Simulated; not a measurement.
A computed series for Ti: response to strain

The reference is Ti in the hcp (Mg type) structure (space group P6_3/mmc, No. 194; relaxed with 0.1 eV smearing).

```xyz
2
Lattice="2.9364 0.0000 0.0000 -1.4682 2.5430 0.0000 0.0000 0.0000 4.6402" Properties=species:S:1:pos:R:3 pbc="T T T"
Ti     1.4682     0.8477     3.4802
Ti     0.0000     1.6953     1.1601
```

Cartesian axes are those of the cell as printed.

Strains are applied to the cell, with all other cell strains held at zero, and any free atomic positions relax.

Calculations: r2SCAN, PAW, 500 eV (scalar-relativistic without spin-orbit coupling).

Candidates:
(a) uniaxial strain ε_zz = +1.00 %
(b) uniaxial strain ε_zz = +0.50 %
(c) uniaxial strain ε_zz = +3.00 %
(d) uniaxial strain ε_zz = +1.50 %

Notes on the quantities. energy relative to the base: free energy F.

**Question.** By roughly how many meV/atom does each strain raise the energy relative to the base? List them lowest first.

**Answer.** (b) uniaxial strain ε_zz = +0.50 % (+0.3 meV/atom), (a) uniaxial strain ε_zz = +1.00 % (+1.0 meV/atom), (d) uniaxial strain ε_zz = +1.50 % (+2.3 meV/atom), (c) uniaxial strain ε_zz = +3.00 % (+9.1 meV/atom)

Stability against distortions was not tested. All final runs are without spin polarisation.
